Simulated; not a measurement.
A computed series for CoGe: pressure series

Start from CoGe (space group C2/m, No. 12; a = 11.516 Å, b = 3.714 Å, c = 4.864 Å, α = γ = 90.00°, β = 99.58°; non-magnetic; a cell from a computed database, its experimental status unchecked).

Cell and atoms are relaxed at each pressure.

Computed with Kohn–Sham DFT with the PBEsol functional, run with PAW and 420 eV plane waves, spin-orbit coupling left out.

Notes on the quantities. enthalpy: H = E + PV relative to the base's energy.

```
variant           shortest interatomic distance       enthalpy
----------------  -----------------------------  -------------
base                                    2.346 Å              –
pressure 0.3 GPa                        2.345 Å  +0.02 eV/atom
pressure 0.7 GPa                        2.344 Å  +0.06 eV/atom
pressure 1.5 GPa                        2.341 Å  +0.12 eV/atom
pressure 3 GPa                          2.337 Å  +0.24 eV/atom
pressure 5 GPa                          2.331 Å  +0.39 eV/atom
pressure 7.5 GPa                        2.324 Å  +0.59 eV/atom
```

Load acts through the strain it causes; cell and atoms are relaxed under it. Stability against distortions was not tested. Competing high-pressure phases were not computed. Starting moments died away, wholly or in part, for the base; another magnetic solution may exist. The final runs are not spin-polarised.
